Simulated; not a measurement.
# Ti: x(Zr) = 0.5, 8 atoms, P3m1

Take Ti in the hcp (Mg type) structure (space group P6_3/mmc, No. 194; a = 2.9391 Å, c = 4.6501 Å) as the base.

The other end (x = 1) is Zr in the hcp (Mg type) structure (space group P6_3/mmc, No. 194): 23.39 Å³/atom, gap zero.

Modification: a fraction x = 0.5 of the Ti sites is given to Zr, ordered in a cell of 8 atoms (starting symmetry P3m1) and fully relaxed.

All numbers come from PBE (PAW; 420 eV plane waves; no spin-orbit coupling). k-mesh 17×17×3 (Γ-centred); smearing 0.05 eV (Fermi–Dirac), for the changed cell.

```tsv
quantity	base	changed	shift
volume per atom	17.39 Å³	20.46 Å³	+3.07 Å³
density	4.57 g/cm³	5.64 g/cm³	+1.07 g/cm³
shortest interatomic distance	2.878 Å	2.838 Å	-0.040 Å
band gap	zero	zero	–
mixing energy (to 0.01 eV only: unlike meshes or grids)	–	+0.06 eV/atom	–
```

Final structure:

```xyz
8
Lattice="3.0962 0.0000 0.0000 -1.5481 2.6814 0.0000 0.0000 0.0000 19.7147" Properties=species:S:1:pos:R:3 pbc="T T T"
Ti     1.5481     0.8938    16.2034
Zr     1.5481     0.8938    10.9996
Zr     1.5481     0.8938     6.1070
Zr     1.5481     0.8938     1.1938
Ti     0.0000     1.7876    18.4082
Zr     0.0000     1.7876    13.7391
Ti     0.0000     1.7876     8.5683
Ti     0.0000     1.7876     3.6392
```

These are small ordered cells, not random alloys; other orderings at the same x differ. Stability against distortions was not tested. The final runs are not spin-polarised.
